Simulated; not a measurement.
The reference is GaN in the wurtzite structure (space group P6_3mc, No. 186).

```xyz
4
Lattice="3.1826 0.0000 0.0000 -1.5913 2.7562 0.0000 0.0000 0.0000 5.1854" Properties=species:S:1:pos:R:3 pbc="T T T"
Ga     0.0000     1.8375     0.0010
Ga     1.5913     0.9187     2.5937
N      0.0000     1.8375     1.9539
N      1.5913     0.9187     4.5466
```

Cartesian axes are those of the cell as printed.

The values are results of PBEsol, PAW, 420 eV (without spin-orbit coupling), not measurements.

Base values:

| Quantity | Result |
|---|---|
| Electron mass | 0.16 mₑ along c, 0.17 mₑ across (at Γ) |

Modification: uniaxial strain ε_xx = +3.00 %, all other strain components held at zero; the atoms relax in the strained cell.

What happens to the largest internal atomic displacement, energy relative to the base and electron mass?

The largest internal atomic displacement comes out as 0.017 Å; the energy grows by 10 meV/atom; the electron mass changes from 0.16 mₑ along c, 0.17 mₑ across (at Γ) to 0.14 mₑ along z, 0.16 mₑ across (at Γ).

The levels and masses belong to the bands next to the band gap. Masses are band curvatures over ±0.01 Å⁻¹ around the edge. No phonon test of stability was made.
